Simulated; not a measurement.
Migration of interstitial H, charge +1, in different hosts. Level of theory: PBE, PAW (plane waves to 420 eV).

Barriers are those of the lowest checked hop between equivalent sites, from the lowest site run (climbing-image NEB, static, fixed cells, no finite-size terms; on the finer meshes named, energies are single points at the band's geometries). One hop need not carry long-range diffusion, and untried routes could be lower. Saddle orders were checked for a part of the study's bands only and are not shown. Charge states are imposed.

```tsv
Host	Route	Hop (Å)	Neighbours at the saddle	Barrier (eV)	Cell
zinc-blende GaP	H moves farthest	1.73	2 Ga at 2.16; P at 1.45 Å	0.36	64 sites, 2×2×2 shifted
anatase TiO2	H moves farthest	1.21	2 O at 1.27 Å	0.56	108 sites, 2×2×2 shifted
RbBr (Fm-3m)	H moves farthest	2.46	Br at 1.46 Å	0.38	64 sites, 2×2×2 shifted
alpha Ga2O3	H moves farthest	1.25	Ga at 2.01; O at 1.20, O at 1.26 Å	[?]	120 sites, 2×2×2 shifted along c
zinc-blende BP	H moves farthest	1.21	2 B at 1.65; P at 1.50 Å	0.43	64 sites, 3×3×3 shifted
```

What belongs in the gaps?


- alpha Ga2O3, Barrier (eV): 0.21
